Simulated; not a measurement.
MoS2: response to strain and stress

Consider MoS$_{2}$ (space group P-6m2, No. 187; a = 3.172 Å, c = 19.240 Å). This is a hypothetical bulk stacking with three layers per cell, where S sits directly above S across one of the gaps between layers; it is not the natural 2H or 3R form. Axes: x lies along a and z along c of the hexagonal cell.

Atoms relax in every strained cell; under biaxial strain the out-of-plane vector relaxes, under stress the whole cell.

The values are results of r2SCAN+rVV10 (plane waves to 500 eV, PAW, no SOC), not measurements.

Notes on the quantities. hole mass: principal values; electron mass: principal values.

```csv
change,hole mass,electron mass,gap character
base,"0.79, 0.79, 0.93 mₑ","0.61, 0.64, 0.85 mₑ","indirect, A → K–Γ (50 % along)"
"biaxial strain −2.42 %, plane normal [001]","0.83, 1.1, 1.1 mₑ","0.55, 0.55, 0.72 mₑ","indirect, A → K–Γ (50 % along)"
"biaxial strain −0.57 %, plane normal [001]","0.85, 0.85, 0.90 mₑ","0.60, 0.61, 0.82 mₑ","indirect, A → K–Γ (50 % along)"
"biaxial strain +3.47 %, plane normal [001]","0.55, 0.55, 1.2 mₑ",–,"indirect, A → K"
3 GPa uniaxial compression along x,"0.78, 0.91, 0.92 mₑ","0.58, 0.63, 0.84 mₑ","indirect, Z → k = (1/3, -0.167, 0) in the run's primitive reciprocal basis"
```

Effective masses come from finite differences of ±0.01 Å⁻¹. Relaxations keep the symmetry that start and load share; stability was not tested. k-point labels follow each cell's own Brillouin zone.

The program is a quantum-chemistry and plane-wave code.
